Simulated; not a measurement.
Structures of equal composition on the (100) surface of silicon: 2 pairs of surface atoms bonded, Ge on one of 4 surface atoms, Cl on every dangling bond; 2 pairs of surface atoms bonded, Ge on one of 4 atoms of the third shell, Cl on every dangling bond; 2 pairs of surface atoms bonded, Ge on one of 4 atoms under the surface, Cl on every dangling bond. The slabs share one bottom face, and each structure is named by its start. These are constructed structures in small cells; real faces may alloy, dewet or reconstruct in larger ones, and not all known structures of the face are among them. Slabs of about 16 Å, Fermi-Dirac smearing of 0.025 eV. Bottom of the slabs: built like the top, H on every dangling bond, free. Relaxed from the named starts with such symmetry as they have, on meshes of like density; energies extrapolated to zero smearing; spin only where a row says so; no spin-orbit coupling, no U. Brackets mark spin-polarised runs, whose order is one that fits the cell. Where a second, spin-polarised start was run, the lower counts.

Calculation: PBE (plane waves to 420 eV, PAW).

Problem. Rank these by energy per 1x1 cell (lowest first), as PBE gives it.

Solution. 2 pairs of surface atoms bonded, Ge on one of 4 atoms under the surface, Cl on every dangling bond (0.000 eV, gap 0.94 eV on the mesh), 2 pairs of surface atoms bonded, Ge on one of 4 atoms of the third shell, Cl on every dangling bond (0.017 eV, gap 0.94 eV on the mesh), 2 pairs of surface atoms bonded, Ge on one of 4 surface atoms, Cl on every dangling bond (0.076 eV, gap 0.93 eV on the mesh)
